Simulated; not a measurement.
## SnTe: biaxial strain −0.83 %, plane normal [111], relaxed out of plane

The reference is SnTe in the rock salt structure (space group Fm-3m, No. 225; a = 6.409 Å). Axes: x, y, z lie along the cube axes.

Modification: compressive biaxial strain of 0.83 % in the plane normal to [111], as in epitaxy on a mismatched substrate; the out-of-plane cell vector and the atoms relax.

Computed with PBE/PAW, spin-orbit coupling left out. Settings: 13×13×13 k-points, 0.05 eV Fermi–Dirac smearing.

The volume per atom drops by 0.29 Å³ to 32.62 Å³ and the shortest interatomic distance decreases by 0.0092 Å, from 3.205 Å to 3.195 Å. The energy increases by 0.9 meV/atom and the pressure (mean of the normal stresses, compression positive) goes from zero to 0.4 GPa. The band gap becomes zero (base: 0.05 eV) and the out-of-plane strain comes out as +0.79 % (rough). The mean in-plane stress (compression positive) is +0.5 GPa (rough).

Without a gap, meshes like the base's 13×13×13 leave anisotropic stresses uncertain by several tenths of a GPa, and small strain energies with them. Spin-orbit coupling, missing from the scalar runs, can matter with Te. Whether these cells are dynamically stable was not tested. The final runs are not spin-polarised. The zero or small gap of SnTe can change with the level of theory.
